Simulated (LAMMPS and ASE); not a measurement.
Interatomic potentials scored against PBE on 6 thermal frames of La (dhcp), 48 atoms, from CHGNet MD at 300 K and 0 GPa (started from the crystal; by its diffusion the run was solid).

Reference: DFT, PBE, plane waves, the unnamed code's default PAW set, run with the unnamed code at one k-point, whose own sampling error enters the misses (most for metals); rms force 0.25 eV/Å, static pressure -0.1 GPa, which carries the basis error of a finite cutoff. Potentials ran in LAMMPS and ASE. The frames were drawn by MD with CHGNet 0.3.0, so they lie where that potential goes, which can favour it. The MPtrj networks were trained on PBE and PBE+U, and their training set holds relaxations of crystals, many of these compositions among them. Potentials trained on another functional, or fitted to measurement, also carry the gap between that and the reference.

- SevenNet-l3i5: SevenNet-l3i5, trained on MPtrj
- SevenNet-0: SevenNet-0, trained on MPtrj
- CHGNet 0.3.0: CHGNet 0.3.0, trained on MPtrj (PBE and PBE+U)
- fitted Lennard-Jones: Lennard-Jones 12-6 pair potential, with sigma and epsilon fitted to these very forces
- CHGNet r2SCAN: CHGNet transfer-learned on r2SCAN data

| potential | force RMSE (eV/Å) | RMSE over rms force | force correlation | relative energy RMSE (meV/atom) | static pressure miss (GPa) |
|---|---|---|---|---|---|
| SevenNet-0 | 0.11 | 0.44 | 0.93 | 3.6 | -0.4 |
| SevenNet-l3i5 | 0.12 | 0.47 | 0.91 | 3.6 | -0.2 |
| CHGNet 0.3.0 | 0.12 | 0.48 | 0.90 | 4.6 | +0.0 |
| fitted Lennard-Jones | 0.14 | 0.54 | 0.84 | 4.5 | +1.1 |
| CHGNet r2SCAN | 0.15 | 0.62 | 0.90 | 4.9 | +0.4 |
